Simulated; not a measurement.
# Stackings of ZnO-ML on TiS2

Shifts are of the upper layer in fractions of its own cell; each row is held in its registry by symmetry or ends near it. The vacuum step is the top level less the bottom one. Sheets (TiS2 octahedral (1T); ZnO-ML a predicted or substrate-bound sheet, here free; layers strained to one cell).

Methods: PBE+D3(BJ) (plane waves to 420 eV, PAW); PBE (plane waves to 420 eV, PAW); r2SCAN (plane waves to 500 eV, PAW). Geometries and values that name no level are of the first. Scalar-relativistic, without spin–orbit coupling; the runs are not spin-polarised. A dipole correction is on.

```csv
registry and contact,space group,spacing (Å),energy over the lowest (meV/Å²),vacuum step (eV)
"antiparallel, no shift; facing O atop S",P3m1,3.14,11.0,-0.44
"antiparallel, shifted by (1/3,2/3); facing atoms over hollows or bridges",P3m1,2.77,4.8,-0.15
"antiparallel, shifted by (2/3,1/3); facing Zn atop S",P3m1,2.78,2.7,+0.19
"parallel, no shift; facing Zn atop S",P3m1,…,0.0,+0.15
"parallel, shifted by (1/3,2/3); facing atoms over hollows or bridges",P3m1,2.85,6.5,-0.13
"parallel, shifted by (2/3,1/3); facing O atop S",P3m1,3.15,11.2,-0.41
```

### Question
Some entries are withheld; supply them.

### Answer

- parallel, no shift; facing Zn atop S, spacing (Å): 2.72
